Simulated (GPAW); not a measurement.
Equation of state of AlB2-type HfB2 (space group 191): energy against volume (GPAW, LDA)

```
HfB2
1.0
    3.01788     0.00000     0.00000
   -1.50894     2.61356     0.00000
    0.00000     0.00000     3.34465
Hf B
1 2
Direct
  0.00000   0.00000   0.00000
  0.66667   0.33333   0.50000
  0.33333   0.66667   0.50000
```

Method: LDA (Perdew-Wang 92), GPAW PAW datasets LDA (gpaw-data 1.0.1) (plane waves; GPAW 25.7.0). Settings: mode = pw; ecut = 1040 eV; xc = LDA; kpts = 22 22 17; mesh shift (steps) = 0 0 0; occupations.name = fermi-dirac; occupations.width = 0.05 eV; nbands = -7; convergence.density = 1e-05 e/electron; convergence.energy = 1e-05 eV/electron; symmetry.symmorphic = false; symmetry.tolerance = 0.0005; maxiter = 150. The cell above is the first row's. The rows scale it uniformly. In all rows fractional positions and the k mesh are held. E is the free energy at the stated smearing, counted from the lowest row.

| V (Å^3/atom) | E (meV/atom) |
|---|---|
| 8.794 | 58.73 |
| 8.985 | 31.54 |
| 9.176 | 13.24 |
| 9.367 | 2.98 |
| 9.558 | 0.00 |
| 9.749 | 3.63 |
| 9.941 | 13.24 |
| 10.132 | 28.28 |
| 10.323 | ? |

Taking the third-order Birch-Murnaghan form, a cubic in V^(-2/3) for E over the 8 complete rows: With u = V^(-2/3) - 0.224, the rows have u = 0.010716, 0.007378, 0.004156, 0.001043, -0.001965, -0.004874, -0.007705, -0.010432. Least squares gives E = 1.176 + 1337.58·u + 376800·u² - 40029·u³. Residuals (row less fit): 0.001, 0.000, 0.000, -0.001, -0.003, 0.018, -0.018, 0.006; standard error 0.013 (degrees of freedom: 4). Its minimum lies at u = -0.001774, so V0 = (0.222226)^(-3/2) = 9.546. There d²E/du² = 754000 and d³E/du³ = -240200, so B0 = (4/9) × 9.546^(-7/3) × 754000 × 0.160218 = 278 GPa (the last factor turns the table's units into GPa), and B0' = 4 + (2/3) × 0.222226 × (-240200)/754000 = 4.0. The program's pressures in the fitted runs (not shown) pass through zero at V = 9.54, 0.03 % from this V0.

Q: What does the fit predict for E at V = 10.323, and how far is the calculated value from it?

A: u = -0.013074, so E = 1.176 + 1337.58 × (-0.013074) + 376800 × (-0.013074)² - 40029 × (-0.013074)³ = 48.184 meV/atom. The calculation gives 48.24 meV/atom, 0.056 meV/atom above the prediction (0.1 % of the range of E in the table). The row lies outside the fitted rows, so this is an extrapolation. From the scatter of the fitted rows alone, a prediction at this place has a standard error of 0.031 meV/atom, so the miss is 1.8 times that.

Carrying the step between the two nearest rows on in a straight line would have given 43.32, off by 4.92; series whose last step already gives the withheld value aren't shown. The scan was laid around a cell of about the measured size, scaled by a guess for this functional; axis ratios and inner coordinates come from that cell. The runs keep the symmetry of the cell, so they don't test it for distortions. Spin-orbit coupling is off. The shape of the cell and the inner coordinates aren't relaxed, so V0 and B0 belong to this uniform scaling; a relaxed crystal lies no higher in energy and is usually softer. Cutoffs and mesh are single choices, not tested for convergence of this quantity. Series with a scatter that would blur these digits, or in which a gap closes, are not shown. Nor are scans whose minimum lies at an end fitted in this form.
